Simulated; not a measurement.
Base system: Re in the hcp (Mg type) structure (space group P6_3/mmc, No. 194; a = 2.776 Å, c = 4.481 Å; relaxed with 0.1 eV smearing). Axes: x lies along a and z along c of the hexagonal cell.

Calculations: PBE (plane waves to 420 eV, PAW, spin-orbit coupling left out).

For the base:

- Band gap = zero

Now apply this change: the cell is compressed by 1.00 % along x with no lateral relaxation; the atoms relax in the strained cell.

Problem. Estimate the effect on the stress, band gap and energy relative to the base.

Solution. The stress (xx, yy, zz, yz, xz, xy; compression positive) amounts to (6.3, 2.8, 2.2, 0.0, 0.0, 0.0) GPa; the band gap stays zero; the energy grows by 2.9 meV/atom.

No phonon test of stability was made. The final runs are not spin-polarised.

The program is an electronic-structure code.
